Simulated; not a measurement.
TlBr under load (space group R-3m), r2SCAN+D4 with spin-orbit coupling, rigid bands. Condition of this run: uniaxial stress along [111] of 2 GPa (compression positive) (the target of the relaxation). Band gap 1.52 eV, N_c = 4.57e18 cm⁻³ and N_v = 2.39e19 cm⁻³ at 300 K, conductivity masses of 0.327 mₑ (electrons) and 0.434 mₑ (holes). Take k_BT = 0.02585 eV.

### Question
Find the intrinsic carrier density and the intrinsic Fermi level.

### Answer
n_i = √(N_c N_v) exp(−E_g/2k_BT) = 1.05e19 × exp(−29.40) = 1.8e6 cm⁻³. The level lies (k_BT/2) ln(N_v/N_c) = 21 meV from mid-gap (positive towards the conduction band). Each 0.1 eV added to the gap lowers n_i by a factor of 6.9.

### Question
What built-in voltage has an abrupt junction with N_A = 1e16 and N_D = 1e18 cm⁻³, all dopants ionised?

### Answer
V_bi = E_g/e − (k_BT/e) ln(N_c N_v/(N_A N_D)) = 1.52 − 0.02585 × 9.30 = 1.28 V, for the computed gap.

### Question
What thermal injection velocity √(2k_BT/πm) limits a ballistic channel?

### Answer
9.41e6 cm/s for electrons and 8.17e6 cm/s for holes, a ratio of √(m_h/m_e) = 1.15, for dilute carriers and masses averaged over directions. Under this stress the holes' mass depends strongly on direction and is lightest along [111], where holes are lighter than electrons, so a real channel's values depend on its orientation.

Rigid bands with the computed gap; masses take one relaxation time for all states. Geometry: cell and atoms relaxed with r2SCAN+D4.
